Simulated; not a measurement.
The reference is Pt in the fcc (Cu type) structure (space group Fm-3m, No. 225; relaxed with 0.1 eV smearing).

```
Pt
1.0
    0.00000     1.98603     1.98603
    1.98603     0.00000     1.98603
    1.98603     1.98603     0.00000
Pt
1
Direct
  0.00000   0.00000   0.00000
```

Cartesian axes are those of the cell as printed.

Method: PBE/PAW, no SOC.

It is then changed as follows: the cell is compressed by 2.00 % along z with no lateral relaxation; the atoms relax in the strained cell.

Task: Predict the stress tensor and what it implies for the stiffness.

Result: Stress of the strained cell less that of the base (GPa, compression positive):
```
    4.7     0.0     0.0
    0.0     4.7     0.0
    0.0     0.0     6.5
```

Then −Δσ_ii/ε with ε = -0.0200 gives secant stiffness values (nonlinear terms included at this strain): C33 ≈ 326 GPa, C13 ≈ 234 GPa and C23 ≈ 234 GPa.

As a check, the harmonic strain energy −½ V₀ Δσ:ε is 6.4 meV/atom; the computed energy rise is 6.3 meV/atom.

Stability against distortions was not tested. The final runs are not spin-polarised.
